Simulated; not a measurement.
# CdTe (space group P3_121, No. 152; a cell from a computed database, its experimental status unchecked)

```cif
data_Cd3Te3
_chemical_formula_sum 'Cd3 Te3'
_space_group_name_H-M_alt 'P 1'
_space_group_IT_number 1
_cell_length_a 4.52382
_cell_length_b 4.52382
_cell_length_c 10.26154
_cell_angle_alpha 90.000
_cell_angle_beta 90.000
_cell_angle_gamma 120.000
loop_
_space_group_symop_operation_xyz
  'x, y, z'
loop_
_atom_site_label
_atom_site_type_symbol
_atom_site_fract_x
_atom_site_fract_y
_atom_site_fract_z
_atom_site_occupancy
Cd1 Cd 0.00000 0.49465 0.66667 1
Cd2 Cd 0.50535 0.50535 0.00000 1
Cd3 Cd 0.49465 0.00000 0.33333 1
Te1 Te 0.00000 0.49729 0.16667 1
Te2 Te 0.50271 0.50271 0.50000 1
Te3 Te 0.49729 0.00000 0.83333 1
```

Method: PBEsol, without spin-orbit coupling. Γ-centred 9×9×4 mesh, Fermi–Dirac width 0.05 eV.

The volume per atom is 30.31 Å³. The density comes out as 6.57 g/cm³. The band gap comes out as 0.10 eV, indirect, A → Γ. The hole mass (principal values) is 0.26, 0.26, 0.48 mₑ and the lowest conduction-band minima above the VBM comes out as Γ 0.10 eV; K (1/3, 1/3, 0) 1.05 eV; L (1/2, 0, 1/2) 1.20 eV. The total energy comes out as -7543.090 eV/atom (σ→0; compares only within this code and set-up).

With Te present, leaving out spin-orbit coupling can change the band edges. Effective masses come from finite differences of ±0.01 Å⁻¹. Stability against distortions was not tested. This is not the structure that CdTe has at room temperature and ambient pressure. The zero or small gap of CdTe can change with the level of theory.
